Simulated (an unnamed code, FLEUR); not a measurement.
A FLEUR input for a self-consistent single point of Mg₂Ge (Fm-3m, 3 atoms in the cell) (DFT, PBEsol, all-electron FLAPW (FLEUR), scalar-relativistic valence):

Input of the input generator:

```
Mg2Ge FLAPW
&input film=f /
-0.0000000000 6.0174454500 6.0174454500
6.0174454500 0.0000000000 6.0174454500
6.0174454500 6.0174454500 -0.0000000000
1.0
1.0 1.0 1.0

3
12 0.7500000000 0.7500000000 0.7500000000
12 0.2500000000 0.2500000000 0.2500000000
32 0.0000000000 0.0000000000 0.0000000000

&comp jspins=1 /
&exco xctyp='PBEs' /
&kpt div1=9 div2=9 div3=9 /
&end /
```

```xml
<?xml version="1.0" encoding="UTF-8" standalone="no"?>
<fleurInput fleurInputVersion="0.39">
   <comment>
      Mg2Ge FLAPW                                                                                         
   </comment>
   <calculationSetup>
      <cutoffs Kmax="4.2" Gmax="12.6" GmaxXC="12.6" numbands="0"/>
      <scfLoop itmax="60" minDistance="0.00001" maxIterBroyd="40" imix="Anderson" alpha="0.05" precondParam="0.0" spinf="2.0"/>
      <coreElectrons ctail="T" frcor="F" kcrel="0" coretail_lmax="0"/>
      <xcFunctional name="PBEs" relativisticCorrections="F"/>
      <magnetism jspins="1"/>
      <soc l_soc="F" theta="0.0" phi="0.0" spav="F"/>
      <expertModes spex="0" secvar="F"/>
      <geometryOptimization l_f="T" forcealpha="1.0" forcemix="BFGS" epsdisp="0.00001" epsforce="0.00001"/>
      <ldaU l_linMix="F" mixParam="0.05" spinf="1.0"/>
   </calculationSetup>
   <cell>
      <bzIntegration valenceElectrons="34.0" mode="gauss" fermiSmearingEnergy="0.00183747">
         <kPointListSelection listName="default-1"/>
         <!-- k-points included here -->
         <xi:include xmlns:xi="http://www.w3.org/2001/XInclude" href="kpts.xml"> </xi:include>
      </bzIntegration>
      <!-- symmetry operations included here -->
      <xi:include xmlns:xi="http://www.w3.org/2001/XInclude" href="sym.xml"> </xi:include>
      <bulkLattice scale="1.0">
         <bravaisMatrix>
            <row-1>    0.0000000000000000     6.0174454500000003     6.0174454500000003</row-1>
            <row-2>    6.0174454500000003     0.0000000000000000     6.0174454500000003</row-2>
            <row-3>    6.0174454500000003     6.0174454500000003     0.0000000000000000</row-3>
         </bravaisMatrix>
      </bulkLattice>
   </cell>
   <atomSpecies>
      <species name="Magnesium (Mg)" element="Mg" atomicNumber="12">
         <mtSphere radius="1.92" gridPoints="665" logIncrement="0.017"/>
         <atomicCutoffs lmax="8" lnonsphr="6"/>
         <electronConfig flipSpins="F">
            <coreConfig>(1s1/2)</coreConfig>
            <valenceConfig>(2s1/2) (2p1/2) (2p3/2) (3s1/2)</valenceConfig>
         </electronConfig>
         <energyParameters s="3" p="3" d="3" f="4"/>
         <lo type="SCLO" l="0" n="2" eDeriv="0"/>
         <lo type="SCLO" l="1" n="2" eDeriv="0"/>
      </species>
      <species name="Germanium (Ge)" element="Ge" atomicNumber="32">
         <mtSphere radius="2.68" gridPoints="925" logIncrement="0.014"/>
         <atomicCutoffs lmax="10" lnonsphr="8"/>
         <electronConfig flipSpins="F">
            <coreConfig>(1s1/2) (2s1/2) (2p1/2) (2p3/2) (3s1/2) (3p1/2) (3p3/2)</coreConfig>
            <valenceConfig>(4s1/2) (3d3/2) (3d5/2) (4p1/2) (4p3/2)</valenceConfig>
            <stateOccupation state="(4p1/2)" spinUp="0.3333333333333" spinDown="0.3333333333333"/>
            <stateOccupation state="(4p3/2)" spinUp="0.6666666666667" spinDown="0.6666666666667"/>
         </electronConfig>
         <energyParameters s="4" p="4" d="3" f="4"/>
         <lo type="HELO" l="2" n="4" eDeriv="0"/>
      </species>
   </atomSpecies>
   <atomGroups>
      <atomGroup species="Magnesium (Mg)">
         <relPos label="                   1">-1.000/4.000 -1.000/4.000 -1.000/4.000</relPos>
         <relPos label="                   2">1.000/4.000 1.000/4.000 1.000/4.000</relPos>
         <force calculate="T" relaxXYZ="TTT"/>
      </atomGroup>
      <atomGroup species="Germanium (Ge)">
         <relPos label="                   3">.0000000000 .0000000000 .0000000000</relPos>
         <force calculate="T" relaxXYZ="TTT"/>
      </atomGroup>
   </atomGroups>
   <output dos="F" band="F" slice="F">
      <checks vchk="F" cdinf="F"/>
      <bandDOS minEnergy="-.5*Htr" maxEnergy="0.5*Htr" sigma="0.015" storeEVData="T"/>
      <vacuumDOS vacdos="F" integ="F" star="F" nstars="0" locx1="0.0" locy1="0.0" locx2="0.0" locy2="0.0" nstm="0" tworkf="0.0"/>
      <unfoldingBand unfoldBand="F" supercellX="1" supercellY="1" supercellZ="1"/>
      <plotting iplot="0" polar="F">
         <plot TwoD="T" vec1="  1.0  0.0  0.0" vec2="  0.0  1.0  0.0" vec3="  0.0  0.0  1.0" zero="  0.0  0.0  0.0" file="plot"/>
      </plotting>
      <chargeDensitySlicing numkpt="0" minEigenval="0.0" maxEigenval="0.0" nnne="0" pallst="F"/>
      <specialOutput eonly="F"/>
      <magneticCircularDichroism mcd="F" energyLo="-10.0" energyUp="0.0"/>
   </output>
  <!-- We include the file relax.xml here to enable relaxations (see documentation) -->
  <xi:include xmlns:xi="http://www.w3.org/2001/XInclude" href="relax.xml"> <xi:fallback/> </xi:include>
</fleurInput>
```

Problem. Write the same calculation as an input for the unnamed code.

Solution. This is the input that was run; spellings and numerical settings could be chosen otherwise.

Unnamed-code input:
```yaml
crystal:
  lattice:
    - [0.00000000, 3.18429500, 3.18429500]
    - [3.18429500, 0.00000000, 3.18429500]
    - [3.18429500, 3.18429500, 0.00000000]
  atoms:
    - { symbol: Mg, position: [0.75000000, 0.75000000, 0.75000000] }
    - { symbol: Mg, position: [0.25000000, 0.25000000, 0.25000000] }
    - { symbol: Ge, position: [0.00000000, 0.00000000, 0.00000000] }
basis:
  ecutwfc: 420.0
kpoints:
  mp_grid: { grid: [9, 9, 9] }
hamiltonian:
  xc: pbesol
  pseudopotentials: { paw: { folder: ./paw }, kind: paw }
scf:
  occupations: { method: gaussian, width: 0.05 }
output:
  forces: true
  eigenvalues: true
  stress: true
```

Basis settings and potentials, where a program has them, do not carry over. This input uses DFT, PBEsol, plane waves, PAW files made with PBE.

The starting cell comes from a database of computed structures (which also holds hypothetical and non-ambient phases and stackings), without a prior relaxation at this level.
